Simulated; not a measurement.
## Mg3Sb2, response to strain

The parent structure is Mg₃Sb₂ (space group P-3m1, No. 164).

```yaml
crystal:
  lattice:
    - [4.59592, 0.00000, 0.00000]
    - [-2.29796, 3.98019, 0.00000]
    - [0.00000, 0.00000, 7.27176]
  atoms:
    - { symbol: Sb, position: [0.33333, 0.66667, 0.22580] }
    - { symbol: Sb, position: [0.66667, 0.33333, 0.77420] }
    - { symbol: Mg, position: [0.00000, 0.00000, 0.00000] }
    - { symbol: Mg, position: [0.33333, 0.66667, 0.63235] }
    - { symbol: Mg, position: [0.66667, 0.33333, 0.36765] }
```

Cartesian axes are those of the cell as printed.

Strains are applied to the cell and any free atomic positions relax; under biaxial strain the out-of-plane vector relaxes too.

Levels (PAW, earlier PAW set): PBE (420 eV, no spin-orbit coupling); r2SCAN (500 eV, without spin-orbit coupling).

The base cell above is that of PBE; each level relaxes its own structures.

Notes on the quantities. pressure: mean of the normal stresses, compression positive.

```csv
case,"pressure, PBE","pressure, r2SCAN"
"biaxial strain +1.88 %, plane normal [001], relaxed out of plane",-1.1 GPa,…
"biaxial strain +2.38 %, plane normal [001], relaxed out of plane",-1.4 GPa,-1.6 GPa
"biaxial strain +4.32 %, plane normal [001], relaxed out of plane",-2.2 GPa,-2.6 GPa
isotropic strain +0.65 %,-0.78 GPa,…
isotropic strain +2.12 %,-2.30 GPa,-2.54 GPa
isotropic strain +5.68 %,-4.8 GPa,…
"strain tensor (xx, yy, zz, yz, xz, xy) = (−1.20, +0.31, −0.76, +0.31, +0.84, +0.39) %",0.74 GPa,0.81 GPa
```

### Question
What belongs in the blanks?

### Answer

- biaxial strain +1.88 %, plane normal [001], relaxed out of plane, pressure, r2SCAN: -1.3 GPa
- isotropic strain +0.65 %, pressure, r2SCAN: -0.86 GPa
- isotropic strain +5.68 %, pressure, r2SCAN: -5.4 GPa

The two levels differ by at most about 0.6 GPa. Near ties aside, they put the cases in the same order.

Whether these cells are dynamically stable was not tested. All final runs are without spin polarisation.
